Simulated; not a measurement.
Subject: the formation energy of GaSb (NiAs type, P6₃/mmc) from the elements. Reaction: Ga (Cmce) + Sb (R-3m) → GaSb (NiAs type). The sign is products less reactants. The value is per atom of the solid.

GaSb (NiAs type, P6₃/mmc), 4 atoms in the cell; this is a structure built by hand that this text hasn't matched to a measured one, k-point mesh 12×12×6 on the run's own vectors.
```xyz
4
Lattice="3.8765 0.0000 0.0000 -1.9382 3.3571 0.0000 0.0000 0.0000 7.1723" Properties=species:S:1:pos:R:3 pbc="T T T"
Ga     0.0000     0.0000     0.0000
Ga     0.0000     0.0000     3.5862
Sb     0.0000     2.2381     1.7931
Sb     1.9382     1.1190     5.3792
```

Ga (Cmce), 4 atoms in the cell, k-point mesh 16×16×14 on the run's own vectors. Conventional cell: a = 4.512 Å, b = 7.630 Å, c = 4.507 Å, α = β = γ = 90.00°.

Sb (R-3m), 2 atoms in the cell, k-point mesh 10×10×10 on the run's own vectors. Conventional cell: a = b = 4.324 Å, c = 11.050 Å, α = β = 90.00°, γ = 120.00°.

Plane-wave PAW calculations with the program, its default PAW set, cutoff 420 eV, 500 eV for r2SCAN. The structures are at rest with PBE+D3(BJ); other levels are single points on them. Neutral cells; Fermi-Dirac smearing of at most 0.10 eV in the solids, energies taken to zero width. The lattices are those relaxed with PBE+D3(BJ), so at other levels the solids can be strained, which adds to the spread. A dispersion term (D3(BJ), or D4 for r2SCAN) was computed beside these levels and is taken off wherever the name lacks it. Static lattices, no vibrational contributions. The runs are scalar-relativistic, without spin-orbit coupling.

**Question.** What is the computed value (PBE)?

**Answer.** 0.06 eV/atom, for Ga (Cmce) + Sb (R-3m) → GaSb (NiAs type).

**Question.** How does the value move with the functional?

**Answer.** 
| Method | value (eV/atom) | less PBE |
|---|---|---|
| r2SCAN | 0.09 | 0.03 |
| r2SCAN+D4 | 0.08 | 0.02 |

The levels shown span 0.03 eV/atom, from PBE (0.06) to r2SCAN (0.09).
